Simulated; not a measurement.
N on monolayer 1H WS2, one in a 3x3 cell: adsorption energies (eV for each) against ½ N2(g) (plane waves, PAW). Structures relaxed with PBE; the other functionals are single points on them, with slab and gas at the same level. No dispersion, zero-point or thermal terms. Rows are starts at which the adsorbate stayed; left out, since it moved away, changed or didn't bind there, or the run didn't converge: hollow S-S-S; over W at depth 1.6 Å.

Model: 28-atom slab, 2x2x1 mesh, Fermi-Dirac 0.01 eV, dipole correction, 1 atoms held, the rest relaxed; each run with such symmetry as its start has; spin-polarised, no spin-orbit, no U, no dispersion correction.

| site | PBE | RPBE | r2SCAN |
|---|---|---|---|
| top S | 3.99 | 4.10 | 3.96 |
| bridge S-S (span 3.2 Å) | 5.12 | 5.32 | 5.34 |

RPBE moves the energies by 0.15 eV on average against PBE and puts 'top S' lowest, as PBE does. r2SCAN lowers the energy at top S slightly against PBE but raises it clearly at the bridge, and puts 'top S' lowest, as PBE does.

The program is a first-principles code.
